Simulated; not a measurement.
System: interstitial K in KBr (Fm-3m) (charge state +1). The step: a concerted move, in which K travels most; the atom moves 3.35 Å along (0.00, 0.00, 0.50) of the unit cell; the moving atom starts with neighbours 4 Br at 2.99; 4 K at 3.39 Å and ends with 4 Br at 2.99; 4 K at 3.39 Å. A PBE band (plane-wave PAW, the Γ point alone, 64 host sites, 22 SCF runs with any check of the saddle's order, static, no finite-size correction) gives a forward barrier of 0.44 eV. The saddle point's order was not checked, and it lies on a symmetry element of the cell, where a band can be held. The charge state is imposed; whether it is stable for some Fermi level was not computed. Sites that were not tried may lie lower.

Single points at the band's start and saddle point can refine it. Rough cost of one point, in units of the band's mean SCF on the same machine:

| Level | Cost of one point |
|---|---|
| PBE, a 2×2×2 k-point mesh shifted by half a step | about 7 |
| r2SCAN at 500 eV, the Γ point alone | about 3 |

Question: Which of these move the barrier by more than 0.1 eV, and how far does each move it?

Answer: Not one does. PBE, a 2×2×2 k-point mesh shifted by half a step: +0.01 eV; r2SCAN at 500 eV, the Γ point alone: +0.02 eV. Each functional is compared with PBE at the same k-points.

The program is a quantum-chemistry and plane-wave code.
